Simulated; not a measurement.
Take GaP in the zinc blende structure (space group F-43m, No. 216) as the base.

```
CELL_PARAMETERS angstrom
      0.00000     2.75322     2.75322
      2.75322     0.00000     2.75322
      2.75322     2.75322     0.00000
ATOMIC_POSITIONS crystal
  P  0.75000 0.75000 0.75000
  Ga 0.00000 0.00000 0.00000
```

Cartesian axes are those of the cell as printed.

Method: PBE, PAW, cutoff 420 eV, no spin-orbit coupling, earlier PAW set.

Free-standing slabs (2 atom(s) a layer) normal to [110] with 15 Å of vacuum; in-plane cell held at bulk.

One change was made to it. Results:

The band gap goes from 1.58 eV to zero; the shortest interatomic distance shrinks by 0.193 Å, from 2.384 Å to 2.191 Å.

Problem. Name the change that was made.
(A) 7 layers
(B) 5 layers
(C) 4 layers
(D) 1 layer

Solution. D, 1 layer. For comparison, the band gap in the other runs: 5 layers gives 1.05 eV; 7 layers gives 1.04 eV; 4 layers gives 1.30 eV.

Stability against distortions was not tested. The final runs are not spin-polarised. A zero or small gap of GaP can be the functional's error rather than a property of the material.
